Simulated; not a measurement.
Cd(S,Se): Cd2SSe

A 32-atom cell of Cd(S,Se) started in the wurtzite structure, site fractions S 0.500, Se 0.500, short-range order -0.04 among the nearest mixed sites (0 is random, a negative value favours unlike neighbours), space group P1 at the end.

The mixing enthalpy is taken against the end members in the wurtzite type, relaxed in the same cell and mesh.

Method: PBE (plane waves to 420 eV, PAW). Spin–orbit coupling is left out; PBE gaps are too small against experiment. Its k-point mesh 4×4×2, Fermi–Dirac width 0.01 eV.

```
Property                                                                                               Result
----------------------------------------------------------  -------------------------------------------------
volume per atom                                                                                      27.83 Å³
Cd–S bonds (within 1.22 times the sum of covalent radii)         2.583 Å on average, from 2.567 to 2.605 (32)
Cd–Se bonds (within 1.22 times the sum of covalent radii)        2.668 Å on average, from 2.647 to 2.687 (32)
mixing enthalpy per site of the mixed sublattice                                                       12 meV
departure of the mean lattice parameter from Vegard's line  under 0.15 %, inside the noise of the relaxations
PBE gap over the mesh and listed points off it                                                        0.74 eV
gap bowing from this cell (PBE)                                                                        0.4 eV
```

```yaml
crystal:
  lattice:
    - [8.57269, 0.00025, -0.00082]
    - [-4.28613, 7.42907, 0.00159]
    - [-0.00134, 0.00222, 13.98139]
  atoms:
    - { symbol: Cd, position: [0.17240, 0.34322, 0.00449] }
    - { symbol: Cd, position: [0.17473, 0.33821, 0.49601] }
    - { symbol: Cd, position: [0.17070, 0.82831, 0.00125] }
    - { symbol: Cd, position: [0.16754, 0.83328, 0.49892] }
    - { symbol: Cd, position: [0.66693, 0.33484, 0.99875] }
    - { symbol: Cd, position: [0.66264, 0.33696, 0.49179] }
    - { symbol: Cd, position: [0.65786, 0.82787, 0.00624] }
    - { symbol: Cd, position: [0.66161, 0.82553, 0.50282] }
    - { symbol: Cd, position: [0.32833, 0.17052, 0.25346] }
    - { symbol: Cd, position: [0.32844, 0.15683, 0.74577] }
    - { symbol: Cd, position: [0.33795, 0.66291, 0.25570] }
    - { symbol: Cd, position: [0.33711, 0.67482, 0.75333] }
    - { symbol: Cd, position: [0.83782, 0.16186, 0.24495] }
    - { symbol: Cd, position: [0.82859, 0.15716, 0.74648] }
    - { symbol: Cd, position: [0.82921, 0.67224, 0.25600] }
    - { symbol: Cd, position: [0.83809, 0.67495, 0.74416] }
    - { symbol: S, position: [0.16973, 0.33739, 0.18958] }
    - { symbol: Se, position: [0.16863, 0.33704, 0.68675] }
    - { symbol: Se, position: [0.16701, 0.83145, 0.19213] }
    - { symbol: S, position: [0.16776, 0.83063, 0.68477] }
    - { symbol: Se, position: [0.66670, 0.33551, 0.18998] }
    - { symbol: Se, position: [0.66674, 0.33379, 0.68313] }
    - { symbol: S, position: [0.66342, 0.83021, 0.19046] }
    - { symbol: S, position: [0.66271, 0.83005, 0.68733] }
    - { symbol: S, position: [0.33040, 0.16463, 0.43787] }
    - { symbol: Se, position: [0.33008, 0.16493, 0.93687] }
    - { symbol: S, position: [0.33486, 0.66825, 0.43977] }
    - { symbol: S, position: [0.33508, 0.66765, 0.93876] }
    - { symbol: Se, position: [0.83343, 0.16336, 0.43589] }
    - { symbol: Se, position: [0.83452, 0.16397, 0.93864] }
    - { symbol: S, position: [0.83441, 0.67066, 0.44047] }
    - { symbol: Se, position: [0.83461, 0.67095, 0.93549] }
```
